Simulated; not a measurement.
Unnamed-code run on TiAl (P1, 2 atoms in the cell): self-consistent single point.

Method: PBE (plane waves, PAW; the unnamed code).

The change in words: lattice scaled by 0.98. Reference geometry:
```xyz
2
Lattice="2.8300 0.0000 0.0000 0.0000 2.8300 0.0000 0.0000 0.0000 4.0700" Properties=species:S:1:pos:R:3 pbc="T T T"
Ti     0.0105    -0.0435     0.0482
Al     1.4045     1.4585     1.9868
```

Reference input (self-consistent single point, DFT, PBE, plane waves, default PAW files): kpoints.mp_grid.grid = 8 8 6; hamiltonian.xc = pbe; hamiltonian.pseudopotentials = {kind: paw} (the program's default PAW files); scf.occupations.method = fermi_dirac; scf.occupations.width = 0.136 eV. This run's input differs from it in these lines:

Unnamed-code input:
```diff
@@ -3,8 +3,8 @@
   lattice:
-    - [2.830000, 0.000000, 0.000000]
-    - [0.000000, 2.830000, 0.000000]
-    - [0.000000, 0.000000, 4.070000]
+    - [2.773400, 0.000000, 0.000000]
+    - [0.000000, 2.773400, 0.000000]
+    - [0.000000, 0.000000, 3.988600]
   atoms:
-    - { symbol: Ti, position_ang: [0.010519, -0.043497, 0.048238] }
-    - { symbol: Al, position_ang: [1.404481, 1.458497, 1.986762] }
+    - { symbol: Ti, position_ang: [0.010309, -0.042627, 0.047273] }
+    - { symbol: Al, position_ang: [1.376391, 1.429327, 1.947027] }
 kpoints:
```

The program printed (abridged):

```
SCF iter   1: F=—  HF=-3037.941681 eV  |F-HF|=—  |Δ(HF+E_count)|=         —  Δρ=2.84e-3  dr2=3.09e-3  ethr=1.77e-3  ⟨swp⟩=4.9  Hψ=11757  notcnv=0
all-band conjugate gradients solve this SCF's bands
preconditioner: auto → none
SCF iter   2: F=—  HF=-3037.941266 eV  |F-HF|=—  |Δ(HF+E_count)|=   4.15e-4  Δρ=1.80e-3  dr2=1.48e-3  ethr=2.06e-5  ⟨swp⟩=1.0  Hψ=3920  notcnv=0
SCF iter   3: F=—  HF=-3037.941078 eV  |F-HF|=—  |Δ(HF+E_count)|=   1.88e-4  Δρ=2.28e-4  dr2=1.80e-5  ethr=9.85e-6  ⟨swp⟩=2.0  Hψ=2702  notcnv=0
SCF iter   4: F=—  HF=-3037.941069 eV  |F-HF|=—  |Δ(HF+E_count)|=   8.82e-6  Δρ=1.13e-4  dr2=8.62e-6  ethr=1.20e-7  ⟨swp⟩=2.0  Hψ=3638  notcnv=0
SCF iter   5: F=—  HF=-3037.941066 eV  |F-HF|=—  |Δ(HF+E_count)|=   2.56e-6  Δρ=2.94e-5  dr2=1.07e-7  ethr=5.75e-8  ⟨swp⟩=2.0  Hψ=2922  notcnv=0
SCF iter   6: F=-3037.941066 eV  HF=-3037.941066 eV  |F-HF|=8.75e-10  |Δ(HF+E_count)|=   2.12e-8  Δρ=6.36e-6  dr2=6.37e-9  ethr=6.67e-10  ⟨swp⟩=3.7  Hψ=6488  notcnv=0
SCF 1 converged in 6 iterations: F = -3037.941066 eV  dr2 = 6.37e-9
Free energy (F): -3037.941066 eV
Internal energy: -3037.835496 eV  (E = F + TS)
E sigma→0 (E₀):  -3037.888281 eV
Entropy (-TS):   -0.105571 eV (-52.785 meV/atom)
Fermi energy:    11.720591 eV
--- Forces (eV/Å), atoms counted from 1 ---
  atom   1  Ti    -0.10984446     0.44862377    -0.69572169
  atom   2  Al     0.10984619    -0.44862503     0.69574567
--- Stress (GPa, compression-positive) ---
        8.202742      -0.067878       0.195897
       -0.067878       8.021093      -0.799109
        0.195896      -0.799108       7.962386
  P = ⅓ Tr σ = 8.0621 GPa (80.621 kbar)
  The stress holds the Pulay correction. Without it, at fixed plane waves, as pw.x and ABINIT print it: P = 8.0162 GPa
```

The run converged in 6 iterations. Against the reference run the free energy rises by 24.1 meV/atom, the pressure goes from 0.36 to 8.06 GPa and the largest force goes from 0.694 to 0.835 eV/Å.

The starting cell has typed, rounded lattice constants, without a prior relaxation at this level. Its atoms were displaced at random from the sites of space group no. 123. For this run, on top of that: lattice scaled by 0.98. Spin polarisation is off. With a pressure of about 8 GPa the cell is away from its equilibrium volume at this level. The unnamed code's pressure includes its estimate of the finite-basis (Pulay) stress.
